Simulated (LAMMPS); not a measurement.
One boundary with several potentials: a symmetric tilt boundary about [001] in V (bcc), boundary plane (310) of one grain on (3-10) of the other, Σ5.

Potentials compared:
- EAM-type VFe_mm.eam.fs: classical force field (static), pair style eam/fs, file VFe_mm.eam.fs (LAMMPS)
- MEAM MoCoNiVFeAlCr_2nn.meam: classical force field (static), pair style meam, file MoCoNiVFeAlCr_2nn.meam (LAMMPS); Wang, J., Kwon, H., Kim, H.S. et al. A neural network model for high entropy alloy design. npj Comput Mater 9, 60 (2023).
- MEAM library.meam-V: classical force field (static), pair style meam, file library.meam (library.meam-V) (LAMMPS); Baskes, Phys Rev B, 46, 2727-2742 (1992)

```tsv
potential	energy	excess volume	lattice constant
EAM-type VFe_mm.eam.fs	1.27 J/m²	-0.15 Å	3.030 Å
MEAM MoCoNiVFeAlCr_2nn.meam	0.846 J/m²	0.20 Å	3.031 Å
MEAM library.meam-V	0.388 J/m²	0.13 Å	3.040 Å
```

Caution: the potential MEAM library.meam-V is a first-neighbour MEAM set with a 4 Å cutoff, used here without a parameter file and away from the static properties it was fitted to.

Caution (row MEAM library.meam-V): the lowest energy was reached by under three starts, so a lower structure may have been missed.
